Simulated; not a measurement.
Effective masses and thermopower of AlN under load (space group F-43m)

Data:

```xyz
2
Lattice="0.0000 2.1331 2.1331 2.1331 0.0000 2.1331 2.1331 2.1331 0.0000" Properties=species:S:1:pos:R:3 pbc="T T T"
Al     0.0000     0.0000     0.0000
N      1.0666     1.0666     1.0666
```

Calculation: PBE with spin-orbit coupling, rigid bands (plane waves, PAW). Condition of this run: hydrostatic pressure of 18 GPa (compression positive) (the target of the relaxation). Geometry: cell and atoms relaxed with PBEsol, then loaded as said.

```json
{
 "band_gap": "3.35 eV",
 "electron conductivity mass (300 K, dilute)": "0.37 mₑ",
 "hole conductivity mass (300 K, dilute)": "1.44 mₑ",
 "effective density of states N_c (300 K)": "1.7e19 cm⁻³",
 "effective density of states N_v (300 K)": "5.7e20 cm⁻³",
 "density_of_states_mass_electrons": "0.78 mₑ",
 "density_of_states_mass_holes": "8.0 mₑ",
 "Seebeck coefficient, n-type 1e19 cm⁻³, 300 K": "-267 μV/K",
 "best n-type power factor at 300 K for τ = 10 fs (best axis; densities from 1e16 to 1e21 cm⁻³ tried, whether or not they can be reached)": "7.6 μW/(cm·K²) at 1e20 cm⁻³",
 "Seebeck coefficient, p-type 1e19 cm⁻³, 300 K": "551 μV/K"
}
```

Rigid bands; masses and Seebeck coefficients take one relaxation time τ for all states and one kind of carrier; polarons and phonon drag are left out. Geometry: cell and atoms relaxed with PBEsol.

AlN under load (space group F-43m) is not the form stable at room temperature and pressure; it is a metastable, high-pressure, high- or low-temperature or hypothetical form.
